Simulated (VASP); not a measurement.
# PbTe: stress against strain

PbTe (rock salt, Fm-3m, 32.510 Å³/atom and stress up to 0.03 GPa in the relaxed cell, cube axes along x, y and z) under a strain ε along a cube axis (axis z), the other axes held. LDA in VASP (plane waves, PAW), 480 eV, 8×8×8 Γ-centred mesh, Gaussian smearing 0.05 eV; ions are relaxed, or left where forces stay under 0.02 eV/Å, within the symmetry of each cell. Stress is positive for a compressed cell.

Here s stands for strain and y for stress zz.

| strain (%) | stress zz (GPa) |
|---|---|
| -1.00 | 1.49 |
| -0.50 | 0.74 |
| 0.00 | 0.03 |
| 0.50 | -0.64 |
| 1.00 | -1.26 |
| 2.00 | ? |

The 5 complete rows are fitted with a straight line, y against s. Means: s 0, y 0.072. About the means, the sum of products is -3.4400 and the sum of squares of s is 2.5000; the slope is their ratio. Least squares gives y = 0.072 - 1.3760·s. Residuals (row less fit): 0.042, -0.020, -0.042, -0.024, 0.044; standard error 0.046 (degrees of freedom: 3). The slope gives the elastic constant C11 = 138 ± 3 GPa (± standard error of the fit, which holds the terms cut off).

Question: Predict the withheld y at s = 2.00 from the fit, and compare with the calculation.

Answer: y = 0.072 - 1.3760 × 2.0 = -2.680 GPa. The calculation gives -2.39 GPa, 0.290 GPa above the prediction (7.5 % of the range of y in the table). The row lies outside the fitted rows, so this is an extrapolation. From the scatter of the fitted rows alone, a prediction at this place has a standard error of 0.078 GPa, so the miss is 3.7 times that.

A polynomial of degree 2 through the 6 other runs of the series gives -2.38 there, so most of the miss is curvature that the fit leaves out. Spin-orbit coupling is left out, which can shift these values for the heavy elements here. Rows are the converged runs of the series near zero and its far end, less any whose ions stayed unrelaxed beside relaxed ones; series whose fitted rows scatter by over a few per cent of the range, as at a crossing or softening among them, aren't shown in this form. Most that stay on the fit to the last digits aren't either.
